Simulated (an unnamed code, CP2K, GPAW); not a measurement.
One structure in several programs: ZrSnTe (P4/nmm, 6 atoms in the cell)

Self-consistent single point.

```xyz
6
Lattice="4.0959 0.0000 0.0000 0.0000 4.0959 0.0000 0.0000 0.0000 8.7832" Properties=species:S:1:pos:R:3 pbc="T T T"
Zr     2.0479     0.0000     2.3150
Zr     0.0000     2.0479     6.4682
Sn     0.0000     0.0000     0.0000
Sn     2.0479     2.0479     0.0000
Te     2.0479     0.0000     5.4404
Te     0.0000     2.0479     3.3428
```

Shared settings, as the unnamed code writes them: kpoints.mp_grid.grid = 5 5 3; scf.occupations.method = gaussian; scf.occupations.width = 0.136 eV. Potentials and cutoffs stand in the table.

```tsv
code	model	pressure (GPa)	largest force (eV/Å)	cutoff
GPAW	LDA (Perdew-Wang 92), GPAW PAW datasets LDA (gpaw-data 1.0.1)	-5.64	0.088	600 eV
unnamed code	LDA (PW92), PAW files made with PBE	-5.17	0.077	420 eV
CP2K	LDA (Pade form), GPW, DZVP-MOLOPT-SR-GTH basis, GTH-PADE potentials (GTH_POTENTIALS)	-4.92	0.067	grid 500 Ry
```

Size of the force on each atom (eV/Å): Sizes of forces hide their directions.

```tsv
code	Zr1	Zr2	Sn3	Sn4	Te5	Te6
GPAW	0.056	0.056	0.000	0.000	0.088	0.088
unnamed code	0.054	0.054	0.000	0.000	0.077	0.077
CP2K	0.056	0.056	0.000	0.000	0.067	0.067
```

On the unnamed code's run: spin-orbit coupling is off.

The spread over the programs that give each value: pressure within 0.72 GPa; largest force within 0.021 eV/Å.

CP2K uses small atom-centred bases, whose incompleteness enters pressures, forces and empty levels differently from a plane-wave cutoff. The unnamed code's pressure is given at a fixed set of plane waves, as the other plane-wave codes print theirs. In the force vectors, CP2K (by 0.111) lies more than 0.08 eV/Å from the median of the plane-wave programs.

The starting cell comes from a database of computed structures (which also holds hypothetical and non-ambient phases and stackings), without a prior relaxation at this level. Its lattice was rescaled by a random factor within 2.5 % of one.

Keys are those of the unnamed code.
